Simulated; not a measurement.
A set of cells, compared by their work function (top / bottom face where they differ).

Cell A: a slab of Ga (Cmce) cut along (010), 16 atoms, square cell of 4.58 Å (21.0 Å²), symmetry Pbcm within 0.02 Å, 13.9 Å thick under 16 Å of vacuum, in-plane vectors held at the crystal's; planes from bottom to top: Ga2 × 8; all atoms within 0.5 Å of the crystal's sites, in a cell too small to show a reconstruction; spin state with PBE: run without spin, k-point mesh 8×8×1.
```xyz
16
Lattice="4.5837 0.0000 0.0000 0.0000 4.5821 0.0000 0.0000 0.0000 30.0225" Properties=species:S:1:pos:R:3 pbc="T T T"
Ga     2.2918     2.6993    14.2754
Ga     2.2918     1.8831    11.8704
Ga     2.2918     0.7776     8.0790
Ga     2.2918     4.1624    10.3550
Ga     0.0000     2.7108    10.3550
Ga     0.0000     1.5134     8.0790
Ga     0.0000     0.4080    11.8704
Ga     0.0000     4.1739    14.2754
Ga     2.2918     3.0687    21.9436
Ga     2.2918     1.8714    19.6675
Ga     2.2918     0.4083    15.7471
Ga     2.2918     4.1742    18.1521
Ga     0.0000     2.6990    18.1521
Ga     0.0000     1.8828    15.7471
Ga     0.0000     0.4197    19.6675
Ga     0.0000     3.8045    21.9436
```

Cell B: a slab of Ga (Cmce) cut along (010), 32 atoms, square cell of 4.58 Å (21.0 Å²), symmetry Pbcm within 0.02 Å, 29.3 Å thick under 16 Å of vacuum, in-plane vectors held at the crystal's; planes from bottom to top: Ga2 × 16; all atoms within 0.5 Å of the crystal's sites, in a cell too small to show a reconstruction; spin state with PBE: run without spin, k-point mesh 8×8×1.
```xyz
32
Lattice="4.5837 0.0000 0.0000 0.0000 4.5821 0.0000 0.0000 0.0000 45.5050" Properties=species:S:1:pos:R:3 pbc="T T T"
Ga     2.2918     2.6881    14.2772
Ga     2.2918     1.8879    11.8677
Ga     2.2918     0.7751     8.0825
Ga     2.2918     4.1663    10.3615
Ga     0.0000     2.7069    10.3615
Ga     0.0000     1.5160     8.0825
Ga     0.0000     0.4032    11.8677
Ga     0.0000     4.1851    14.2772
Ga     2.2918     2.6772    22.0247
Ga     2.2918     1.9076    19.6108
Ga     2.2918     0.3942    15.7390
Ga     2.2918     4.1989    18.1512
Ga     0.0000     2.6743    18.1512
Ga     0.0000     1.8969    15.7390
Ga     0.0000     0.3835    19.6108
Ga     0.0000     4.1960    22.0247
Ga     2.2918     2.6852    29.7660
Ga     2.2918     1.9079    27.3538
Ga     2.2918     0.3861    23.4803
Ga     2.2918     4.1987    25.8942
Ga     0.0000     2.6745    25.8942
Ga     0.0000     1.9049    23.4803
Ga     0.0000     0.3832    27.3538
Ga     0.0000     4.1880    29.7660
Ga     2.2918     3.0661    37.4225
Ga     2.2918     1.8752    35.1436
Ga     2.2918     0.3970    31.2279
Ga     2.2918     4.1789    33.6374
Ga     0.0000     2.6942    33.6374
Ga     0.0000     1.8941    31.2279
Ga     0.0000     0.4158    35.1436
Ga     0.0000     3.8071    37.4225
```

All numbers come from an electronic-structure code, plane waves with PAW, its PAW set soft_1, cutoff 420 eV, 500 eV for r2SCAN. The structures are at rest with PBE, within the held lattices; other levels are single points on them. Neutral cells; Fermi-Dirac smearing of at most 0.10 eV in the solids, energies taken to zero width. The lattices are those relaxed with PBE, so at other levels the solids can be strained, which adds to the spread. Larger cells are relaxed from a start prepared with the learned potential CHGNet, on a coarser mesh till forces fall under 0.03 eV/Å, which some starts already meet. No structure search was made; lower ones may exist. No correction for cell size. Spin-orbit coupling is left out. A dispersion term ran beside these levels; it doesn't touch the electrons. Vacuum level less Fermi level; the slabs are metallic.

Question: Give the work function (top / bottom face where they differ) (eV) at the level r2SCAN, cell by cell.

Answer: 
```
system  r2SCAN
------  ------
A         4.14
B         4.11
```

With r2SCAN the top face's value differs by no more than 0.03 eV between the cells.

Question: And at the other levels?

Answer: 
```json
[
 {"cell": "A", "PBE": "4.05"},
 {"cell": "B", "PBE": "4.01"}
]
```

With PBE the top face's value differs by no more than 0.04 eV between the cells.
